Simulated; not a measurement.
Worked example: relaxation of the atoms of MnRh (P4mm, 2 atoms in the cell) in the unnamed code.

Computed with LDA (PW92), default PAW files made with PBE (plane waves; the unnamed code).

The change in words: one atom moved by 0.15 angstrom; relax: default → atoms; relax.f_tol: default → 0.2 eV/Å. Reference geometry:
```yaml
crystal:
  lattice:
    - [3.03657, 0.00000, 0.00000]
    - [0.00000, 3.03657, 0.00000]
    - [0.00000, 0.00000, 3.03657]
  atoms:
    - { symbol: Mn, position: [0.00000, 0.00000, 0.00000], spin: 4.0 }
    - { symbol: Rh, position: [0.50000, 0.50000, 0.50000], spin: 1.0 }
```
(The spins are starting values, not results.)

Reference input (self-consistent single point, DFT, LDA (PW92), plane waves, default PAW files made with PBE): basis.ecutwfc = 420 eV; kpoints.mp_grid.grid = 11 11 11; hamiltonian.xc = lda; hamiltonian.pseudopotentials = {kind: paw} (the program's default PAW files); magnetization.spin_polarized = true; scf.occupations.method = gaussian; scf.occupations.width = 0.1 eV. This run's input differs from it in these lines:

```diff
@@ -6,3 +6,3 @@
   atoms:
-    - { symbol: Mn, position_ang: [0.000000, 0.000000, 0.000000], spin: 4.0 }
+    - { symbol: Mn, position_ang: [0.000000, 0.000000, 0.150001], spin: 4.0 }
     - { symbol: Rh, position_ang: [1.518286, 1.518286, 1.518286], spin: 1.0 }
@@ -19,2 +19,4 @@
   occupations: { method: gaussian, width: 0.1 }
+relax:
+  f_tol: 0.2
 output:
```

Output (repeated stretches shortened):

```
   [... SCF lines of the steps left out ...]
relax step   1: F+E_penalty+E_count = -10119.63774066 eV  Δ(F+E_penalty+E_count) = +0.000e0 eV  max|allowed force component| = 7.427e-1 eV/Å  Δτ_max = 0.0000 Å  (10 SCF iters, dr2 threshold 1.00e-4 eV, accepted)
relax step   2: F+E_penalty+E_count = -10119.67838263 eV  Δ(F+E_penalty+E_count) = -4.064e-2 eV  max|allowed force component| = 3.862e-1 eV/Å  Δτ_max = 0.0360 Å  (10 SCF iters, accepted)
relax step   3: F+E_penalty+E_count = -10119.69344914 eV  Δ(F+E_penalty+E_count) = -1.507e-2 eV  max|allowed force component| = 4.020e-3 eV/Å  Δτ_max = 0.0386 Å  (9 SCF iters, accepted)
the relaxation is at rest under the 8 symmetry operations that the run kept from its start: a minimum is not shown …
the relaxation's final electronic state is not compared with the one that a single-point calculation of its input finds at the relaxed geometry …
Magnetization: 4.0375 μB (18.0187 up, 13.9813 down)
Absolute magnetization: 4.0661 μB (∫|ρ↑−ρ↓|, with the PAW one-centre terms)
Spin contamination: 0.0999 ħ² per cell (⟨S²⟩ above its minimum at these occupations)
Per-site moments (μB) at R_I (Å): [(3.3720887651743574, 1.0845779702172937), (0.5378664391333694, 1.0845779702172937)]
   [... lines left out ...]
Free energy (F): -10119.693449 eV
Fermi energy:    18.164941 eV
   [... lines left out ...]
  The stress holds the Pulay correction. Without it, at fixed plane waves, as pw.x and ABINIT print it: P = -15.5679 GPa
--- Relaxed structure (3 steps of the walk, 3 accepted, 0 SCFs on fresh bases) ---
  F+E_penalty+E_count = -10119.69344914 eV   max|allowed force component| = 4.020e-3 eV/Å
  atoms:
    - { symbol: Mn, position: [-3.171223907068951e-35, 0.0, 0.024832726247439294] }
    - { symbol: Rh, position: [0.5, 0.5, 0.5245654108624332] }
```

The run converged. 

Summary of the result:
```
Property                                                 Result
-----------------------------------------------  --------------
Free energy E − TS (on the zero of these files)  -10119.6934 eV
Fermi level (on the code's own zero)                   18.16 eV
Pressure                                             -15.50 GPa
Largest force (vector length)                        0.004 eV/Å
Size of the cell's spin moment                          4.04 μB
Relaxation steps                                              3
```

The starting cell comes from a database of computed structures (which also holds hypothetical and non-ambient phases and stackings), without a prior relaxation at this level. Its lattice was rescaled by up to half a per cent. For this run, on top of that: one atom moved by 0.15 angstrom. The magnetic order is the one reached from the typed start; others were not searched systematically. The relaxation keeps the symmetry of its start, so its end need not be a minimum. The unnamed code's pressure includes its estimate of the finite-basis (Pulay) stress.

Cost on one core of a shared machine: roughly 70 s.

Keys are those of the unnamed code.
